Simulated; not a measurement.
Step 7 of the relaxation of Zr on the O site in polar orthorhombic ZrO2, charge +2: positions (Å) and forces (eV/Å). The numbers are results of PBE, PAW (plane waves to 420 eV), not measurements. 2×2×2 shifted k-points, no spin polarisation. The relaxation began from the geometry relaxed at the charge before, with small random moves.

```
96
Lattice="10.6476 0.0000 0.0000 0.0000 10.1959 0.0000 0.0000 0.0000 10.2564" Properties=species:S:1:pos:R:3:forces:R:3 pbc="T T T"
Zr     0.2408     1.7289     1.0173   -0.1151   -0.0847    0.1194
Zr     2.5473     1.6782     3.8867   -0.1453    0.0287    0.1656
Zr     2.9436     3.8289     1.2697   -0.0819   -0.0377    0.0638
Zr     5.2250     3.7366     3.9406   -0.0842   -0.0686    0.0290
Zr     0.2644    -0.0508     2.9967    0.3146    0.0426   -0.0420
O      1.4066     2.9903    -0.1289    0.0692   -0.0174    0.0404
O      1.4176     2.9239     2.4943    0.0373   -0.0969   -0.0856
O      1.8856     0.4327     0.4289   -0.0123   -0.0196    0.1217
O      3.3675     4.7836     3.1952    0.0497   -0.0012    0.0213
O      3.9623     2.3846     0.0348    0.0033   -0.0275    0.0556
O      4.1639     2.4412     2.6108    0.0434    0.0003   -0.0731
O      4.6485     4.8334     0.5520    0.0291    0.0152   -0.0060
Zr     0.2055     1.3241     6.3544   -0.0431   -0.0455   -0.2059
Zr     2.5592     1.4273     8.9441    0.0219   -0.0228   -0.1263
Zr     2.8684     3.7849     6.4844   -0.1083   -0.0745   -0.0386
Zr     5.2161     3.7598     9.0091   -0.0270    0.0002   -0.0279
O      0.7431     0.3669     8.2132    0.0421   -0.0044    0.0793
O      1.2796     2.8402     5.1511    0.1361    0.1654    0.1452
O      1.4397     2.7387     7.6678    0.0062    0.0702   -0.0674
O      1.9659     0.4045     5.6732    0.2430   -0.1710    0.0101
O      3.4373     4.7973     8.2966    0.0061    0.0404    0.0147
O      3.9596     2.4297     5.2225    0.0218    0.0005    0.0173
O      4.1560     2.4008     7.7408    0.0168    0.0285    0.0308
O      4.6026     4.8111     5.6947    0.0239   -0.0219   -0.0504
Zr     0.1852     6.4292     1.2961   -0.1315    0.1092    0.0540
Zr     2.5049     6.4449     3.9363   -0.0421   -0.0345    0.0606
Zr     2.7760     8.9027     1.2705    0.0445    0.1137   -0.0442
Zr     5.2193     8.7735     3.9678    0.0766   -0.0438    0.0518
O      0.6094     5.5978     3.3156    0.0023   -0.0159   -0.0075
O      1.2763     7.8736     0.0858    0.0128    0.0219   -0.0362
O      1.2855     7.9210     2.6238   -0.0170    0.1013    0.0035
O      1.9968     5.5535     0.7112    0.0853    0.0009   -0.0767
O      2.5491    10.0917     3.0051    0.0538   -0.1699   -0.1473
O      3.9294     7.5031     0.0545    0.0114   -0.0279   -0.0991
O      4.0270     7.6342     2.6242    0.0026    0.0203    0.0598
O      4.5649     9.8861     0.6291    0.0171   -0.0018   -0.0677
Zr     0.1769     6.3304     6.6376   -0.0399    0.0110   -0.1765
Zr     2.5830     6.5013     9.0448   -0.0354   -0.0129    0.0169
Zr     2.7944     8.8885     6.4556   -0.1059    0.1781   -0.0406
Zr     5.1862     8.8756     9.0164   -0.0976    0.0524    0.0612
O      0.7922     5.4636     8.4010    0.0282   -0.0208    0.0682
O      1.2035     7.7056     5.3248    0.1895   -0.0757    0.0749
O      1.5070     7.8694     7.8262    0.0469   -0.0800    0.0504
O      1.9767     5.4458     5.7965    0.0581   -0.0373    0.0100
O      3.4378     9.9101     8.2419    0.0368   -0.0424    0.0030
O      3.8399     7.5083     5.1950    0.0062    0.0286   -0.0735
O      4.1464     7.5109     7.7546    0.0282    0.0013    0.0703
O      4.5790     9.9009     5.6393    0.0129   -0.0056   -0.0050
Zr     5.5359     1.3670     1.3126   -0.0509   -0.0034    0.0352
Zr     7.8360     1.2760     3.8851    0.1367   -0.0536    0.0684
Zr     8.0984     3.8019     1.2965   -0.0313    0.0648    0.0959
Zr    10.4763     3.6981     3.8787   -0.0367   -0.1588    0.0324
O      5.9657     0.3026     3.1543   -0.0472   -0.0588    0.0366
O      6.5768     2.7552     0.0468    0.0244    0.0151   -0.0276
O      6.8408     2.6533     2.5969   -0.0485    0.0217   -0.0547
O      7.3185     0.3328     0.6016   -0.0386    0.0069   -0.0246
O      8.6457     4.5271     3.2135   -0.0404    0.0424    0.0018
O      9.1895     2.4450    -0.0139   -0.0020    0.0201   -0.0485
O      9.6006     1.9957     2.6952   -0.0547    0.1355   -0.2223
O      9.9679     4.7059     0.6366   -0.0337   -0.0320   -0.0040
Zr     5.4967     1.3450     6.4510    0.0244    0.0014   -0.0351
Zr     7.8268     1.3775     8.9887    0.0017   -0.0004    0.0207
Zr     8.1763     3.6944     6.4115    0.0747   -0.0586   -0.0668
Zr    10.4619     3.7593     8.9069    0.0186   -0.0332   -0.0761
O      6.0752     0.3584     8.2842    0.0602    0.0099    0.0014
O      6.5745     2.6451     5.1561   -0.0104   -0.0638    0.0119
O      6.7936     2.7628     7.7334   -0.0346   -0.0274    0.0215
O      7.2887     0.2821     5.7344   -0.1106    0.0709   -0.0383
O      8.7767     4.8585     8.2111    0.0340   -0.0027    0.0109
O      9.2296     2.3202     5.1393   -0.1266    0.1600    0.2084
O      9.4244     2.3500     7.7031   -0.0208    0.0480    0.0280
O      9.9749     4.6782     5.7739   -0.0008    0.0352    0.0200
Zr     5.4667     6.5665     1.2926    0.0005    0.0068    0.0386
Zr     7.6558     6.2913     3.8775    0.1146    0.1209   -0.0169
Zr     8.1712     8.8240     1.3826    0.0922    0.0597    0.0894
Zr    10.2851     7.9923     4.0693   -0.2985    0.1167    0.2243
O      5.9911     5.3964     3.0494   -0.0138    0.0278   -0.0599
O      6.5804     7.8707     0.0475   -0.0621   -0.0346   -0.0783
O      6.6937     7.8213     2.6132   -0.0260   -0.0160    0.0889
O      7.2927     5.4844     0.5831    0.0299   -0.0564   -0.0374
O      8.7117     9.6489     3.2751   -0.0506   -0.0249   -0.1346
O      9.2686     7.5521     0.0988    0.0195   -0.0294   -0.0533
O      9.1624     7.0791     2.5797    0.0284   -0.0335   -0.0757
O     10.0644     9.9485     0.8867   -0.0916    0.0123   -0.0875
Zr     5.4791     6.4380     6.5117    0.0337   -0.0013   -0.0210
Zr     7.8725     6.5249     9.0223    0.0065    0.0161    0.0418
Zr     8.2370     8.8788     6.5276    0.0706   -0.0538   -0.1522
Zr    10.5961     8.9096     9.0735    0.0229    0.0045    0.0547
O      6.1090     5.4742     8.2937    0.0123    0.0296    0.0356
O      6.4873     7.7360     5.1738   -0.0256    0.0353   -0.0844
O      6.8310     7.8643     7.7367   -0.0023   -0.0243    0.0208
O      7.1543     5.2759     5.6459    0.0184    0.0308   -0.0004
O      8.7845     9.8915     8.3198   -0.0272    0.0577   -0.0178
O      8.9771     7.2152     5.4284    0.0419   -0.1022    0.0201
O      9.5413     7.5449     7.8464   -0.0090   -0.0152   -0.0528
O     10.0409     9.7946     5.4876   -0.2625   -0.0342    0.2618
```

The cell's energy here lies 0.072 eV above the relaxed end, reached after 13 steps.
